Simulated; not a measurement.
```
CELL_PARAMETERS angstrom
      2.56202     0.00000     0.00000
     -1.28101     2.21878     0.00000
      0.00000     0.00000    29.44871
ATOMIC_POSITIONS crystal
  Cu 0.00000 0.00000 0.99981
  Cu 0.33333 0.66667 0.07135
  Cu 0.00000 0.00000 0.14286
  Cu 0.33333 0.66667 0.21436
  Cu 0.00000 0.00000 0.28590
  Cu 0.33333 0.66667 0.35727
  Cu 0.66667 0.33333 0.42844
  Cu 0.00000 0.00000 0.49981
  Cu 0.66667 0.33333 0.57135
  Cu 0.00000 0.00000 0.64286
  Cu 0.66667 0.33333 0.71436
  Cu 0.00000 0.00000 0.78590
  Cu 0.66667 0.33333 0.85727
  Cu 0.33333 0.66667 0.92844
```

Computed with PBE (plane waves to 420 eV, PAW). Spin–orbit coupling is left out. Its k-point mesh 27×27×3, Fermi–Dirac width 0.1 eV.

This stack holds a planar fault. Which, and at what energy?

2 × I2 fault in 2H of Cu (in a parent form that need not be the stable one), layers hhhhhcchhhhhcc; about -50 mJ/m² each.
